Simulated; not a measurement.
# Effect of Se on a Pd site on Pd

The parent structure is a 12-atom supercell of Pd in the fcc (Cu type) structure (space group Fm-3m, No. 225; a = 3.911 Å) at its relaxed geometry.

The change: a neutral Se on a Pd site, atoms relaxed at fixed cell, starting from a slightly rattled geometry.

Computed with r2SCAN (plane waves to 500 eV, PAW, no spin-orbit coupling), earlier PAW set. k-mesh 7×5×7 (Γ-centred); smearing 0.05 eV (Fermi–Dirac).

| quantity | base | changed | shift |
|---|---|---|---|
| pressure | 0.1 GPa | 3.5 GPa | +3.35 GPa |
| largest displacement of a host atom from its site in the perfect cell | – | 0.16 Å | – |
| shift of the substituted atom off its lattice site | – | 0.44 Å | – |

The cell is small, so the values are those of an ordered compound at a high defect concentration; dilute-limit values will differ. The final runs are not spin-polarised. Pd has a high density of states at the Fermi level and may be magnetic at this level. The defect cell is not spin-polarised.

The program is a first-principles code.
